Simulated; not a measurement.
## Worked sum: surface energy of the Sc(0001) slab, the mean of its two faces

This concerns the surface energy of the Sc(0001) slab, the mean of its two faces. Reaction: 16 Sc (hcp) → cell A.

A: a slab of Sc (hcp, P6₃/mmc) cut along (0001), 16 atoms, hexagonal cell of 3.32 Å (9.5 Å²), symmetry P-3m1, 38.8 Å thick under 16 Å of vacuum, in-plane vectors held at the crystal's; planes from bottom to top: Sc × 16; all atoms within 0.5 Å of the crystal's sites, so no reconstruction; spin state with PBE: run without spin.

Method: PAW, neutral cells at 0 K with nuclei at rest, on structures from PBE. The program runs with its default PAW set. Other levels take these structures. The lattices are those relaxed with PBE, so at other levels the solids can be strained. A dispersion term (D3(BJ), or D4 for r2SCAN) was computed beside these levels and is taken off wherever the name lacks it.

Total energies of the cells in eV, at zero smearing width. They compare only within one column; the weights balance every element.

| cell | atoms | weight | r2SCAN |
|---|---|---|---|
| A: Sc(0001) slab | 16 | +1 | -34247.51594 |
| Sc (hcp) | 2 | −8 | -4281.14474 |

r2SCAN: (-34247.51594) − 8 × (-4281.14474) = 1.6420 eV; dividing by 2 × 9.533 Å² and converting at 16.022 J/m² per eV/Å² gives 1.38 J/m².
